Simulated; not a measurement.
This concerns the energy to part H4C (F-43c) into free CH4 molecules, per molecule. Reaction: H4C (F-43c) → CH4 (gas).

H4C (F-43c), 40 atoms in the cell; this is a structure built by hand that this text hasn't matched to a measured one, k-point mesh 5×5×5 on the run's own vectors.
```
CELL_PARAMETERS angstrom
      0.00000     5.80788     5.80788
      5.80788     0.00000     5.80788
      5.80788     5.80788     0.00000
ATOMIC_POSITIONS crystal
  C  0.00000 0.00000 0.00000
  H  0.05438 0.05438 0.05438
  H  0.83686 0.05438 0.05438
  H  0.05438 0.83686 0.05438
  H  0.05438 0.05438 0.83686
  C  0.50000 0.50000 0.50000
  H  0.55438 0.55438 0.55438
  H  0.33686 0.55438 0.55438
  H  0.55438 0.33686 0.55438
  H  0.55438 0.55438 0.33686
  C  0.50000 0.00000 0.00000
  H  0.63762 0.87537 0.01583
  H  0.51583 0.13762 0.97117
  H  0.47117 0.01583 0.87537
  H  0.37537 0.97117 0.13762
  C  0.00000 0.50000 0.50000
  H  0.01583 0.47117 0.63762
  H  0.13762 0.51583 0.37537
  H  0.87537 0.63762 0.47117
  H  0.97117 0.37537 0.51583
  C  0.00000 0.50000 0.00000
  H  0.97117 0.51583 0.13762
  H  0.01583 0.63762 0.87537
  H  0.13762 0.37537 0.97117
  H  0.87537 0.47117 0.01583
  C  0.50000 0.00000 0.50000
  H  0.37537 0.13762 0.51583
  H  0.63762 0.01583 0.47117
  H  0.51583 0.97117 0.37537
  H  0.47117 0.87537 0.63762
  C  0.00000 0.00000 0.50000
  H  0.87537 0.01583 0.63762
  H  0.13762 0.97117 0.51583
  H  0.01583 0.87537 0.47117
  H  0.97117 0.13762 0.37537
  C  0.50000 0.50000 0.00000
  H  0.47117 0.63762 0.01583
  H  0.51583 0.37537 0.13762
  H  0.63762 0.47117 0.87537
  H  0.37537 0.51583 0.97117
```

An isolated CH4 molecule (singlet) in a box of 12 × 12 × 13 Å.

Plane-wave PAW calculations with the program, its default PAW set, cutoff 420 eV, 500 eV for r2SCAN. The structures are at rest with PBE+D3(BJ); other levels are single points on them, but for the rows marked own geometry. HSE06 runs on coarser k-point meshes, mended by the PBE difference between the two meshes. Neutral cells; Fermi-Dirac smearing of at most 0.05 eV in the solids, energies taken to zero width. The lattices are those relaxed with PBE+D3(BJ), so at other levels the solids can be strained, which adds to the spread. Larger cells are relaxed from a start prepared with the learned potential CHGNet, on a coarser mesh till forces fall under 0.03 eV/Å, which some starts already meet. A dispersion term (D3(BJ), or D4 for r2SCAN) was computed beside these levels and is taken off wherever the name lacks it. No zero-point or thermal terms. The structures are the rest points that the relaxations reached, not proven lowest.

Levels: PBE, PBE+D3(BJ), r2SCAN, r2SCAN+D4, HSE06, r2SCAN+D4 (own geometry).

### Question
At which levels does the right-hand side lie lower?

### Answer
too close to call: PBE (0.01), r2SCAN (0.05), HSE06 (0.01); uphill: PBE+D3(BJ) (0.14), r2SCAN+D4 (0.12), r2SCAN+D4 (own geometry) (0.12) (values in eV; within 0.05 eV of zero counts as too close to call). The levels shown span 0.13 eV, from PBE (0.01) to PBE+D3(BJ) (0.14).
